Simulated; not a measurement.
## Point defect F_O in wurtzite ZnO

Calculation: PBE, PAW (plane waves to 420 eV). The supercell holds 96 host sites (3×2×2 repeats of wurtzite's orthorhombic cell, twice the hexagonal one), with a 2×2×2 shifted k-point sampling for the final energies. Site at the start: the O site. Charged cells carry a point-charge image correction with potential alignment at far atoms. Dielectric constants: PBE linear response of the host. Host gap at this level: 0.74 eV. A cell of this size leaves errors of a few tenths of an eV. Levels are measured in PBE's own, too narrow, gap. Spin–orbit coupling is left out. Each state is the lowest found from its start.

Formation energies E_f are given with the Fermi level at the valence-band maximum. Chemical conditions: O-rich (Δμ(O) = 0.00 eV, Δμ(F) = -2.02 eV, bounded by ZnF2 (P4_2/mnm); only phases computed here count, gases as isolated molecules at 0 K); Zn-rich (Δμ(O) = -2.85 eV, Δμ(F) = -3.44 eV, bounded by ZnF2 (P4_2/mnm); only phases computed here count, gases as isolated molecules at 0 K). Reference phases: F: F2 molecule in a box, O: O2 molecule in a box.

Charges from +1 to −1 were run; one beyond them could lie lower near a band edge.

```tsv
charge	moment (μB)	largest move off a lattice site (Å)	image correction with alignment (eV)	E_f, O-rich (eV)	E_f, Zn-rich (eV)
+1	not spin-polarised	0.21	0.16	0.33	-1.09
0*	quenched	0.21	–	–	–
−1*	not spin-polarised	0.21	–	–	–
```

* At this level the carrier isn't localised at the defect: at charge 0 electrons occupy the conduction band; at charge −1 electrons occupy the conduction band. Such a state is shallow or no state of the defect, and this cell gives it no level.

Starting moments that weren't kept: charge 0 began with 1 μB and ended with 0.0.

Flagged in the runs: a doubtful potential alignment, a host whose relaxation on this sampling wasn't shown to rest.
